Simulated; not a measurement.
Given:

End structure of H on the 1x1 (101) surface of tetragonal ZrO2 (a metastable polymorph) (cut with top plane O), one in a 2x1 cell, started at the site 'over Zr at depth 1.0 Å':

```yaml
crystal:
  lattice:
    - [7.24210, 0.00000, 0.00000]
    - [0.00000, 6.40475, 0.00000]
    - [0.00000, 0.00000, 27.00000]
  atoms:
    - { symbol: O, position: [0.25000, 0.49467, 0.35904] }
    - { symbol: O, position: [0.75000, 0.49467, 0.35904] }
    - { symbol: O, position: [0.00000, 0.06303, 0.36570] }
    - { symbol: O, position: [0.50000, 0.06303, 0.36570] }
    - { symbol: Zr, position: [0.00000, 0.67594, 0.39502] }
    - { symbol: Zr, position: [0.50000, 0.67594, 0.39502] }
    - { symbol: Zr, position: [0.25000, 0.20095, 0.38846] }
    - { symbol: Zr, position: [0.75000, 0.20095, 0.38846] }
    - { symbol: O, position: [0.25000, 0.82368, 0.41356] }
    - { symbol: O, position: [0.75000, 0.82368, 0.41356] }
    - { symbol: O, position: [0.00000, 0.38992, 0.42596] }
    - { symbol: O, position: [0.50000, 0.38992, 0.42596] }
    - { symbol: O, position: [0.25000, 0.16448, 0.46710] }
    - { symbol: O, position: [0.75000, 0.16448, 0.46710] }
    - { symbol: O, position: [0.00000, 0.72735, 0.47622] }
    - { symbol: O, position: [0.50000, 0.72735, 0.47622] }
    - { symbol: Zr, position: [0.00113, 0.35281, 0.50298] }
    - { symbol: Zr, position: [0.49887, 0.35281, 0.50298] }
    - { symbol: Zr, position: [0.25000, 0.86924, 0.49714] }
    - { symbol: Zr, position: [0.75000, 0.87078, 0.49690] }
    - { symbol: O, position: [0.25000, 0.49508, 0.52293] }
    - { symbol: O, position: [0.75000, 0.49366, 0.52411] }
    - { symbol: O, position: [0.00074, 0.05806, 0.53300] }
    - { symbol: O, position: [0.49926, 0.05806, 0.53300] }
    - { symbol: O, position: [0.25000, 0.83033, 0.57448] }
    - { symbol: O, position: [0.75000, 0.83268, 0.57407] }
    - { symbol: O, position: [0.00142, 0.39936, 0.58684] }
    - { symbol: O, position: [0.49858, 0.39936, 0.58684] }
    - { symbol: Zr, position: [0.99971, 0.02427, 0.61129] }
    - { symbol: Zr, position: [0.50029, 0.02427, 0.61129] }
    - { symbol: Zr, position: [0.25000, 0.54627, 0.60647] }
    - { symbol: Zr, position: [0.75000, 0.54540, 0.60508] }
    - { symbol: O, position: [0.25000, 0.15772, 0.63426] }
    - { symbol: O, position: [0.75000, 0.16344, 0.63389] }
    - { symbol: O, position: [0.99537, 0.73039, 0.64145] }
    - { symbol: O, position: [0.50463, 0.73039, 0.64145] }
    - { symbol: H, position: [0.25000, 0.60790, 0.68704] }
```

Set-up: 37 atoms, 7.6 Å thick at the start under the adsorbate (thin: gaps and levels are the slab's own); mesh 2x3x1; 0.01 eV smearing; dipole correction on; single point; on the structure that PBE left under its start's symmetry; spin-polarised, ending with about 1.0 μB a cell; orders that need a larger cell were not tried, no spin-orbit, no U, no dispersion correction. The program's check for a lower electronic state was not made.

A negative adsorption energy means that the adsorbate is more stable on the surface than in its reference.

### Question
What is the computed adsorption energy against ½ H2(g) at the same level (unnamed code with HSE06, at the PBE geometry and the start's symmetry)?

### Answer
2.23 eV

### Question
Give the change of the step from the bottom to the top vacuum level, against the clean slab at the level HSE06, at the PBE geometry and the start's symmetry.

### Answer
-0.11 eV
